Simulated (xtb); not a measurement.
xtb 6.7.1, GFN1-xTB: Hf(Cp)2(Me) ([CH3][Hf+3].c1cc[cH-]c1.c1cc[cH-]c1), charge +1, multiplicity 1, 25 atoms. The geometry is a generated start, not checked to be a minimum at this level.

| Property | Value |
|---|---|
| method | GFN1-xTB |
| --acc | 1 (default) |
| --etemp (K) | 300 (default) |
| detailed input (--input) | none: ANC optimiser, Lindh (1995) Hessian, microcycle=20, maxdispl=1.0, hlow=0.01 (default) |
| basis functions | 80 |
| valence electrons | 60 |

```xyz
25

Hf     0.1253     0.3072     0.0387
C      1.2669    -1.6290     1.1003
C     -0.1208    -1.9184     1.1207
C     -0.7645    -0.9632     1.9496
C      0.2406    -0.1093     2.4845
C      1.4902    -0.5279     1.9682
H      2.0348    -2.2897     0.7208
H     -0.5789    -2.8181     0.7344
H     -1.7806    -1.0379     2.3145
H      0.1016     0.5993     3.2895
H      2.4564    -0.1689     2.2946
C     -1.5775    -0.8375    -1.3587
C     -0.3395    -0.9271    -2.0425
C      0.0336     0.3876    -2.4385
C     -0.9753     1.2784    -1.9962
C     -1.9563     0.5284    -1.2961
H     -2.2149    -1.6736    -1.1023
H      0.1029    -1.8410    -2.4161
H      0.8256     0.6339    -3.1325
H     -1.0574     2.3202    -2.2685
H     -2.9373     0.8921    -1.0197
C      1.2276     2.1757     0.2313
H      1.1333     2.6445     1.2205
H      0.9552     2.9546    -0.4892
H      2.3088     2.0197     0.0927
```

Charge 1 and multiplicity 1 are set for this test and not shown to be the ground state.

The structure is relaxed from this start with --opt LEVEL for the levels crude, sloppy, loose, lax, normal, tight, vtight, extreme, once each. Up to the end of the extreme run atoms move by at most 0.84 Å along an axis.

Q: Which level is enough to come within 1 meV of the tightest end point?

A: vtight: 70 cycles against 71, ending 0.00099 meV above.

```tsv
level	cycles	energy above the extreme run (meV)	gradient norm (eV/Å)
crude	3	16	0.23
sloppy	5	8.3	0.062
loose	5	8.3	0.062
lax	5	8.3	0.062
normal	7	8.0	0.026
tight	19	5.4	0.014
vtight	70	under 0.01	0.0035
extreme	71	—	0.0018
```
